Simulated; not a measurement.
Base system: MgSe in the rock salt structure (space group Fm-3m, No. 225; a = 5.508 Å). Axes: x, y, z lie along the cube axes.

Method: PBE, PAW, 420 eV (no spin-orbit coupling), earlier PAW set.

Strains are applied to the cell and any free atomic positions relax; under biaxial strain the out-of-plane vector relaxes too.

One change was made to it. Results:

| quantity | base | after |
|---|---|---|
| pressure (mean of the normal stresses, compression positive) | 0.0 kbar | -30.7 kbar |
| band gap | 1.77 eV | 1.41 eV |
| energy relative to the base (free energy F) | 0 meV/atom | +34 meV/atom |

**Question.** What was done to the base?
A) uniaxial strain ε_zz = +0.85 %
B) isotropic strain −4.33 %
C) isotropic strain −1.32 %
D) biaxial strain +4.98 %, plane normal [001], relaxed out of plane
E) biaxial strain +1.48 %, plane normal [001], relaxed out of plane

**Answer.** D, biaxial strain +4.98 %, plane normal [001], relaxed out of plane. For comparison, the band gap in the other runs: isotropic strain −1.32 % gives 1.84 eV; biaxial strain +1.48 %, plane normal [001], relaxed out of plane gives 1.64 eV; uniaxial strain ε_zz = +0.85 % gives 1.72 eV; isotropic strain −4.33 % gives 1.99 eV.

Stability against distortions was not tested.
